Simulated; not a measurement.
A stack in vacuum: MoTe2 (√13×√13) on SnS2 (√12×√12), twisted by 16.1° (SnS2 octahedral (1T); MoTe2 trigonal-prismatic (1H); layers strained to one cell).

All values below come from PBE+D3(BJ) (plane waves to 420 eV, PAW). Spin–orbit coupling is left out; the runs are not spin-polarised; with elements this heavy it can move edges by tenths of an eV. Its k-point mesh 3×3×1, Fermi–Dirac width 0.01 eV. A dipole correction is on.

Problem. Predict its spacing, binding, gap and band alignment.

Solution. gap between facing atomic planes: 3.31 Å
step of the vacuum level across the stack (top less bottom): -0.39 eV
in-plane strain of MoTe2 against the same sheet relaxed alone: +0.5 %
interaction energy of the frozen layers: -21.5 meV/Å²
interaction energy without the D3 term at this geometry: +4.2 meV/Å²
PBE gap over the mesh and listed points off it: 0.02 eV (zero within the smearing and the coarse mesh; both edges are partly occupied)
valence and conduction edges under the vacuum level of the lower face: 5.24 and 5.22 eV
valence and conduction offsets, upper less lower, from the shift of the potential inside the sheets: +1.54 and +1.12 eV
pair of offsets from the separate layers' vacuum levels: +1.93 and +1.51 eV
alignment: on the border between type II (staggered) and type III (broken gap). The separate layers' vacuum levels put the valence edge of MoTe2 above the conduction edge of SnS2; in the stack the two edges nearly coincide, and this run can't settle which lies higher.
